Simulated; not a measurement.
**Bi2Se3 with two functionals, tensor shear ε_xz = −0.93 %**

Consider Bi$_{2}$Se$_{3}$ in the Bi2Te3 type structure (space group R-3m, No. 166; a = 4.144 Å, c = 28.448 Å (hexagonal axes)). Axes: x lies along a and z along c of the hexagonal cell.

(Cell as relaxed with PBE-D3(BJ).)

Levels (PAW): PBE-D3(BJ) (420 eV, no spin-orbit coupling); r2SCAN+rVV10 (500 eV, no spin-orbit coupling).

Each level relaxes its own structure.

| base | PBE-D3(BJ) | r2SCAN+rVV10 |
|---|---|---|
| volume per atom | 28.21 Å³ | 29.02 Å³ |
| lattice parameter a | 414.4 pm | 414.5 pm |
| band gap | 0.16 eV | 0.60 eV |

One thing is altered: a pure shear with ε_xz = ε_zx = -0.0093, atoms relaxed at fixed cell.

```tsv
quantity	PBE-D3(BJ)	r2SCAN+rVV10
band gap	0.16 eV	0.59 eV
stress (xx, yy, zz, yz, xz, xy; compression positive)	(0.04, 0.01, 0.06, -0.03, 0.52, -0.27) GPa	(0.04, 0.01, 0.07, -0.03, 0.36, -0.19) GPa
valence-band top at Γ (three highest levels, from the VBM)	0.00, -1.23, -1.29 eV	0.00, -1.22, -1.26 eV
shift of the gap caused by the change	a fall of less than 0.01 eV	a fall of less than 0.01 eV
```

PBE-D3(BJ)'s band gap lies 0.436 eV below r2SCAN+rVV10's. Neither level is exact; r2SCAN+rVV10 is the comparison here, not a measurement.

Spin-orbit coupling, missing from these runs, inverts the band edges of Bi2Se3 at Γ and makes it a topological insulator, so the gaps here are those of the uninverted scalar bands and not comparable with measured ones. The cells carry an imposed strain or load. Stability against distortions was not tested.
